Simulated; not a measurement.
Antifluorite Rb₂S, treated with PBE-D3(BJ) (PAW).

Run with plane-wave cutoff 500 eV, 10×10×10 k mesh, Fermi–Dirac smearing 0.05 eV, scalar-relativistic PAW data made under PBE.

Computed at the level's own relaxed cell.

Task: Estimate the equilibrium volume per atom, equilibrium lattice constant a and band gap that the calculation returns.

Result: 
* **equilibrium volume per atom**: 38.14 Å³/atom
* **equilibrium lattice constant a**: 7.706 Å
* **band gap**: 2.07 eV (on the SCF k mesh)

Spin–orbit coupling is not included.

Static lattice: no zero-point or thermal effects.

The result took roughly 18 core-seconds.

The program is a first-principles code.
